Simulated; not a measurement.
WSi2: element substitutions

Consider WSi2 (space group I4/mmm, No. 139).

```xyz
3
Lattice="-1.6058 1.6058 3.9021 1.6058 -1.6058 3.9021 1.6058 1.6058 -3.9021" Properties=species:S:1:pos:R:3 pbc="T T T"
W      0.0000     0.0000     0.0000
Si     0.0000     0.0000     2.6133
Si     0.0000     0.0000     5.1908
```

Each row replaces one element on all its sites; cell and atoms are relaxed.

Method: DFT with r2SCAN, PAW potentials and a 500 eV plane-wave cutoff, scalar-relativistic without spin-orbit coupling.

```json
[
 {"variant": "base", "c/a ratio": "2.430", "shortest interatomic distance": "2.577 Å"},
 {"variant": "Si → P", "c/a ratio": "2.419", "shortest interatomic distance": "2.600 Å"},
 {"variant": "W → C", "c/a ratio": "…", "shortest interatomic distance": "…"},
 {"variant": "W → Mo", "c/a ratio": "2.442", "shortest interatomic distance": "2.575 Å"}
]
```

Q: Complete the table.

A: 
- W → C, c/a ratio: 3.232
- W → C, shortest interatomic distance: 2.226 Å

Whether these cells are dynamically stable was not tested. As relaxed here, WP2 and Si2C are hypothetical phases, not in the database extracts checked. The final runs are not spin-polarised. Si2C changed shape or symmetry markedly on relaxing and may have left the parent's structure type. WP2 has a high density of states at the Fermi level and may be magnetic at this level.
